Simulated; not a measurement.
Hypothetical Fm-3m MoTe2: alloy series

The parent structure is MoTe$_{2}$ (space group Fm-3m, No. 225; a = 6.5610 Å; a hypothetical phase, not in the database extracts checked).

The other end (x = 1) is MoS$_{2}$ in the fluorite structure (space group Fm-3m, No. 225; ferromagnetic; a hypothetical phase, not in the database extracts checked): 16.71 Å³/atom, gap zero; this end may not be an ambient phase.

S replaces a fraction x of Te; each row is one arrangement (x, atoms in the cell, starting space group or random), fully relaxed.

Computed with DFT with PBEsol, PAW potentials and a 420 eV plane-wave cutoff, spin-orbit coupling left out, earlier PAW set.

Notes on the quantities. mixing energy: to 0.01 eV only: unlike meshes or grids; against an end that may be hypothetical.

```tsv
case	mixing energy	shortest interatomic distance	density
base	–	284.1 pm	8.26 g/cm³
x(S) = 0.5, 6 atoms, R-3m (arrangement B)	+0.02 eV/atom	243.6 pm	6.70 g/cm³
x(S) = 0.5, 6 atoms, R-3m (arrangement A)	-0.16 eV/atom	236.4 pm	6.35 g/cm³
x(S) = 0.75, 6 atoms, R3m	-0.07 eV/atom	237.9 pm	6.19 g/cm³
x(S) = 0.75, 6 atoms, P-4m2	+0.07 eV/atom	246.3 pm	6.37 g/cm³
```

Other magnetic orders, which the real material may have, were not ruled out. Each cell is one ordered arrangement of few atoms, which overstates ordering effects compared with a random alloy. Spin-orbit coupling, missing from the scalar runs, can matter with Te. Stability against distortions was not tested. Starting moments died away, wholly or in part, for x(S) = 0.5, 6 atoms, R-3m; another magnetic solution may exist. Spin-polarised in the final run: MoTeS in arrangement B and MoS2; the other runs, arrangement A among them, are not. MoTe2, MoTeS and Mo2TeS3 have a high density of states at the Fermi level and may be magnetic at this level. In both arrangements at x(S) = 0.5 the cell changed shape so far that it is another structure. The R3m cell at x(S) = 0.75 also stretched strongly along its threefold axis, so these mixing energies include a change of structure, not mixing on the fluorite lattice alone.
